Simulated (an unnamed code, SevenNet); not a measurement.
For MoS₂ (R3m, No. 160, 3 atoms in the cell; start mp-1434; the layered 3R polytype, a known phase; the common 2H polytype has another space group), the machine-learned potential SevenNet-0 (trained on PBE and PBE+U data) gives:

* **lattice constant a**: 3.190 Å
* **lattice parameter c**: 21.398 Å

Q: What does r²SCAN+rVV10 (unnamed code, PAW) give for the same quantities?

A: 
- lattice constant a: 3.175 Å (decreases by 0.5 %)
- lattice parameter c: 18.569 Å (falls by 13 %)

Changes are worked out from the printed values.

Unless a cell is named, each level is at its own relaxed cell (SevenNet-0 20.95, r²SCAN+rVV10 18.02 Å³/atom).

The crystal itself was run without spin with r²SCAN+rVV10; a magnetic state was not tried in these runs.

Caveats: the relaxation could not lower the start's symmetry, so the cell can be a saddle point above a distorted one (SevenNet-0, r²SCAN+rVV10). The unnamed code's density-functional and Hartree–Fock values are scalar-relativistic unless marked +SOC, with PAW data made under PBE.

A start named mp-… is a Materials Project structure, which need not be a measured phase.
